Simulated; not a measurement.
Al vacancy (V_Al) in RuAl (Pm-3m) (start: the Al site; 54-site cell, 4×4×4 shifted sampling), charge 0. Level of theory: PBE, PAW (plane waves to 420 eV).

| Property | Value |
|---|---|
| total energy of the defect cell | -172729.6286 eV |
| total energy of the perfect cell | -173271.3594 eV |
| μ(Al) in fcc Al, atoms added −1 | -537.5045 eV |
| Δμ(Al), Ru-rich | -1.277 eV |

Work out the formation energy.

E_f = E(defect) − E(perfect) − Σ n μ = 541.731 − (538.781) = 2.95 eV.
